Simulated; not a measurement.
Consider the following.

```
CELL_PARAMETERS angstrom
     -3.14449     5.05150     3.00764
      3.15801    -4.99713     2.92950
      3.15399     5.00306    -2.91515
ATOMIC_POSITIONS crystal
  Se 0.88510 0.80488 0.68105
  Se 0.38287 0.70230 0.07991
  Se 0.61713 0.29770 0.92009
  Se 0.11490 0.19512 0.31895
  Si 0.75004 0.75015 0.00017
  Si 0.24996 0.24985 0.99983
```

No spin polarisation.

All numbers come from r2SCAN, scalar-relativistic without spin-orbit coupling. k-mesh 8×8×8 (Γ-centred); smearing 0.05 eV (Fermi–Dirac).

Question: Predict the smallest direct gap, band gap and pressure.

Answer: Smallest direct gap: 2.48 eV
Band gap: 2.38 eV
Pressure (mean of the normal stresses, compression positive): -0.37 GPa

The cells carry an imposed strain or load. No phonon test of stability was made. The cell was made from SiSe$_{2}$ (space group Ibam, No. 72; made of chains) by this change: strain tensor (xx, yy, zz, yz, xz, xy) = (+1.14, +0.56, +1.01, +0.93, +0.23, +0.10) %. No dispersion term is included, though the crystal is made of layers, chains or molecules, so its spacings can come out too wide.
